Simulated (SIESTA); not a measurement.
**Short convergence ladders for SnO₂ (rutile with one Sn atom moved off its site, which leaves Cmm2; 6 atoms in the cell)**

```yaml
crystal:
  lattice:
    - [4.72578, 0.00000, 0.00000]
    - [0.00000, 4.72578, 0.00000]
    - [0.00000, 0.00000, 3.18043]
  atoms:
    - { symbol: Sn, position: [0.00000, 0.00000, 0.01572] }
    - { symbol: Sn, position: [0.50000, 0.50000, 0.50000] }
    - { symbol: O, position: [0.30700, 0.30700, 0.00000] }
    - { symbol: O, position: [0.80700, 0.19300, 0.50000] }
    - { symbol: O, position: [0.19300, 0.80700, 0.50000] }
    - { symbol: O, position: [0.69300, 0.69300, 0.00000] }
```

Base method: GGA PBE, numerical atomic orbitals DZP, PseudoDojo PBE standard norm-conserving potentials (rewritten from UPF to PSML) in SIESTA 5.4.2.

Base settings: XC.functional = GGA; XC.authors = PBE; potentials = PseudoDojo PBE standard; PAO.BasisSize = DZP; PAO.EnergyShift = 0.01 Ry; MeshCutoff = 350 Ry; kgrid.MonkhorstPack = 2 2 3; OccupationFunction = FD; ElectronicTemperature = 0.01 eV; MaxSCFIterations = 150.

**The cutoff for the base's potential files (PseudoDojo PBE standard)**

The second cell is the first with its lattice scaled by 0.98.

The k-mesh stays at the base's, so the ladder's end is converged at best in this setting alone.

Only quantities that move along the ladder and can be compared are tabulated; the gap is left out on so coarse a mesh.

| MeshCutoff | energy of the compressed cell less the first (meV/atom) | largest difference of a force vector from the last step's (eV/Å) |
|---|---|---|
| 158 Ry (160 Ry used) | 115.44 | 0.019 |
| 245 Ry (246 Ry used) | 116.10 | 0.006 |
| 298 Ry (309 Ry used) | 115.95 | 0.004 |
| 525 Ry (630 Ry used) | 115.97 | 0.002 |
| 700 Ry (792 Ry used) | 115.98 | 0.000 |

Coarsest MeshCutoff that holds the forces within 0.01 eV/Å of the last step, with all finer ones: 245 Ry (246 Ry used); the step before is off by 0.019 eV/Å.

Coarsest MeshCutoff that holds the energy of the compressed cell less the first within 0.5 meV/atom of the last step, with all finer ones: 245 Ry (246 Ry used); the step before is off by 0.54 meV/atom.

**The cutoff for other potential files**

Level: DFT, GGA PBE, numerical atomic orbitals DZP, PseudoDojo PBE stringent norm-conserving potentials (rewritten from UPF to PSML).

In this ladder: pseudopotentials = PseudoDojo PBE stringent.

The k-mesh stays at the base's, so the ladder's end is converged at best in this setting alone.

Only quantities that move along the ladder and can be compared are tabulated; the gap is left out on so coarse a mesh.

```tsv
MeshCutoff	free energy less the last step's (meV/atom)	pressure (GPa)	largest difference of a force vector from the last step's (eV/Å)
158 Ry (160 Ry used)	2.82	14.20	0.014
193 Ry (198 Ry used)	1.02	14.16	0.026
245 Ry (246 Ry used)	0.85	14.32	0.004
298 Ry (309 Ry used)	0.51	14.28	0.006
350 Ry (354 Ry used)	0.44	14.21	0.006
420 Ry (437 Ry used)	0.28	14.33	0.003
525 Ry (630 Ry used)	-0.02	14.28	0.008
700 Ry (792 Ry used)	0.00	14.30	0.000
```

Coarsest MeshCutoff that holds the pressure within 0.05 GPa of the last step, with all finer ones: 420 Ry (437 Ry used); the step before is off by 0.09 GPa.

Coarsest MeshCutoff that holds the forces within 0.02 eV/Å of the last step, with all finer ones: 245 Ry (246 Ry used); the step before is off by 0.026 eV/Å.

Coarsest MeshCutoff that holds the free energy within 2 meV/atom of the last step, with all finer ones: 193 Ry (198 Ry used); the step before is off by 2.8 meV/atom.

**The setting basis size**

Level: DFT, GGA PBE, numerical atomic orbitals from SZ to TZP, PseudoDojo PBE standard norm-conserving potentials (rewritten from UPF to PSML).

Moved along: PAO.BasisSize.

The second cell is the first with its lattice scaled by 0.98.

The mesh stays at the base's, so the ladder's end is converged at best in this setting alone.

The sets are ordered by size and need not be nested.

Only quantities that move along the ladder and can be compared are tabulated; the gap is left out on so coarse a mesh.

| basis (functions) | energy of the compressed cell less the first (meV/atom) | pressure (GPa) | largest difference of a force vector from the last step's (eV/Å) |
|---|---|---|---|
| SZ (34) | 131.82 | 21.13 | 0.300 |
| DZ (58) | 104.40 | 15.17 | 0.237 |
| SZP (64) | 129.45 | 20.72 | 0.132 |
| DZP (88) | 115.97 | 18.10 | 0.056 |
| TZP (112) | 104.15 | 15.60 | 0.000 |

Coarsest basis (functions) that holds the pressure within 1 GPa: not settled: the last two steps still differ by 2.5 GPa, over half the tolerance, so the ladder does not show it.

Coarsest basis (functions) that holds the forces within 0.02 eV/Å: not settled: the last two steps still differ by 0.056 eV/Å, over half the tolerance, so the ladder does not show it.

Coarsest basis (functions) that holds the energy of the compressed cell less the first within 2 meV/atom: not settled: the last two steps still differ by 12 meV/atom, over half the tolerance, so the ladder does not show it.

On the base run: the starting cell has typed, rounded lattice constants, without a prior relaxation at this level. Its lattice was rescaled by up to half a per cent. One atom was moved a little off its site on purpose. Values carry the incompleteness of an atom-centred basis. In the base run, with a pressure of about 18 GPa the cell is away from its equilibrium volume at this level. In the base run, forces exceed 1 eV/Å.

Left out of this page: 1 run of the series failed or unconverged.
